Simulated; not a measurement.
**A computed series for Mo: response to strain**

Start from Mo in the bcc (W type) structure (space group Im-3m, No. 229; relaxed with 0.1 eV smearing).

```
Mo
1.0
   -1.58059     1.58059     1.58059
    1.58059    -1.58059     1.58059
    1.58059     1.58059    -1.58059
Mo
1
Direct
  0.00000   0.00000   0.00000
```

Cartesian axes are those of the cell as printed.

Strains are applied to the cell and any free atomic positions relax.

Computed with PBE (PAW, spin-orbit coupling left out), earlier PAW set.

Candidates:
(a) uniaxial strain ε_zz = +5.83 %
(b) uniaxial strain ε_zz = −0.19 %
(c) uniaxial strain ε_xx = +1.06 %

Notes on the quantities. energy relative to the base: free energy F.

Problem. Order them by energy relative to the base, lowest first.

Solution. (b) uniaxial strain ε_zz = −0.19 % (+0.1 meV/atom), (c) uniaxial strain ε_xx = +1.06 % (+2.5 meV/atom), (a) uniaxial strain ε_zz = +5.83 % (+67 meV/atom)

No phonon test of stability was made. All final runs are without spin polarisation.
